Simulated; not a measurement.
# Fault energy along a straight shift: bcc W, (100) plane

A periodic column of 8 atoms of bcc W, 12.7 Å high, is shifted on one (100) plane along ⟨100⟩ by a part s of the full lattice translation (3.18 Å), which needn't be a system on which this crystal slips. Atoms relax along the normal alone. The height of the cell is held, which stores elastic energy in the column and can raise γ by a tenth or more near the midpoint. γ counts from the perfect crystal, is rounded to 10 mJ/m² and is symmetric about s = 0.5. Two Fourier terms, γ = A·sin²(πs) + B·sin²(2πs), make γ/x = (A + 4B) - 4B·x a line in x = sin²(πs), since sin²(2πs) = 4x(1 - x). Method: PBE (plane waves to 420 eV, PAW). All rows share a 13×13×4 k mesh and Fermi-Dirac smearing of 0.1 eV (energies taken to zero smearing), without spin polarisation or spin-orbit coupling. Tilting the cell moves the k points along the normal.

| s | x | γ/x (J/m²) | γ (mJ/m²) |
|---|---|---|---|
| 0.10 | 0.095 | 4.42 | 420 |
| 0.16 | 0.232 | 4.31 | 1000 |
| 0.22 | 0.406 | 4.21 | 1710 |
| 0.28 | 0.594 | 4.12 | 2450 |
| 0.34 | 0.768 | 4.05 | 3110 |
| 0.50 | 1.000 | ? | ? |

Question: Using a straight line, estimate the missing γ/x at x = 1.000 from the other rows, showing the fit.

Answer: With u = x - 0.42, the rows have u = -0.32500, -0.18800, -0.01400, 0.17400, 0.34800. Means: u -0.0010000, γ/x 4.222. About the means, the sum of products is -0.15833 and the sum of squares of u is 0.29254; the slope is their ratio. Least squares gives γ/x = 4.221 - 0.541·u. Residuals (row less fit): 0.023, -0.013, -0.019, -0.007, 0.017; standard error 0.022 (degrees of freedom: 3). The slope is -4B, so B = 0.14 J/m². At the withheld row, u = 0.58000, so γ/x = 4.221 - 0.541 × 0.58000 = 3.907 J/m². The calculation gives 3.97 J/m², 0.063 J/m² above the prediction (14.0 % of the range of γ/x in the table). The row lies outside the fitted rows, so this is an extrapolation.

A run at s = 0.41 isn't shown. The withheld row is the midpoint of the path, where γ/x = γ = A; a path off this straight line can cost less. Only series are tabulated that rise all the way to the midpoint and whose fitted rows scatter about the line by under 15 % of the table's range (standard error). Where residuals curve, a third Fourier term may be missing.

Each row is one calculation, so residuals can be the form's limits or numerical noise.
